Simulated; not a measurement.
Seebeck coefficient (μV/K, mean over directions) of n-type MoF6 (Im-3m) against carrier density, PBEsol+D3BJ, rigid bands. Computed gap 4.36 eV; densities at which minority carriers matter at this gap, or further valleys turn the trend, are left out. Conductivity mass 26 mₑ (harmonic mean over directions), N_c = 7.4e21 cm⁻³ at 300 K.

```csv
electron density,300 K,500 K
1e16 cm⁻³,-1294,-1305
1e17 cm⁻³,?,-1106
1e18 cm⁻³,?,?
3e18 cm⁻³,-802,-813
1e19 cm⁻³,-699,-709
3e19 cm⁻³,-604,-615
1e20 cm⁻³,-500,-511
3e20 cm⁻³,-405,-416
1e21 cm⁻³,-300,-311
```

Task: What belongs in the gaps?

Result: 
- 1e17 cm⁻³, 300 K: -1095
- 1e18 cm⁻³, 300 K: -897
- 1e18 cm⁻³, 500 K: -908

Rigid bands with a gap fixed in temperature, one relaxation time for all states, no polarons or phonon drag, and whether or not such doping can be reached. Spin-orbit coupling is left out. Geometry: cell and atoms relaxed with PBEsol+D3(BJ).

The cell is an ordered model of the cubic phase, with all MoF6 octahedra aligned along the cube axes. In the real cubic phase the molecules are rotationally disordered, which is left out here.
